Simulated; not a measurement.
SiS₂ (I-42d, No. 122, 6 atoms in the cell; start COD 1528804; the formula has other measured phases)

Calculation: PBEsol (plane waves, PAW).

Run with plane-wave cutoff 520 eV, 10×10×10 k mesh, Fermi–Dirac smearing 0.01 eV, scalar-relativistic PAW data made under PBE.

Cell (relaxed at this level):

```
S2Si
1.0
   -2.75061     2.75061     4.30328
    2.75061    -2.75061     4.30328
    2.75061     2.75061    -4.30328
S Si
4 2
Direct
  0.37500   0.35019   0.47519
  0.64981   0.12500   0.02481
  0.87500   0.89981   0.52481
  0.10019   0.62500   0.97519
  0.00000   0.00000   0.00000
  0.75000   0.25000   0.50000
```

For SiS₂ (I-42d, No. 122, 6 atoms in the cell; start COD 1528804; the formula has other measured phases), the band gap comes out as 2.92 eV (on the SCF k mesh). The bulk modulus is 25.5 GPa.

Note: the relaxation could not lower the start's symmetry, so the cell can be a saddle point above a distorted one; the bulk modulus is −V dP/dV from two relaxed cells at ±2 % in volume.

The computed numbers hold no vibrational or temperature effects.

It cost around 6 core-minutes (rough) of CPU time.

The program is a code for electronic structure.
